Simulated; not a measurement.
The reference is Fe in the hcp (Mg type) structure (space group P6_3/mmc, No. 194; a = 2.429 Å, c = 3.842 Å; non-magnetic; a cell from a computed database, its experimental status unchecked).

Method: PBEsol (PAW, no spin-orbit coupling).

Base values:

* **Band gap**: zero
* **Volume per atom**: 9.81 Å³
* **c/a ratio**: 1.582

Perturbation: Ru takes the place of Fe on all its sites, then cell and atoms are relaxed.

### Question
Estimate the effect on the band gap, volume per atom and c/a ratio.

### Answer
The band gap stays zero; the volume per atom increases by 3.51 Å³ (9.81 Å³ → 13.32 Å³); the c/a ratio decreases by 0.0044 (1.582 → 1.577).

Whether these cells are dynamically stable was not tested. Seeded moments were not kept for the base. The final runs are not spin-polarised. This is not the structure that Fe has at room temperature and ambient pressure.
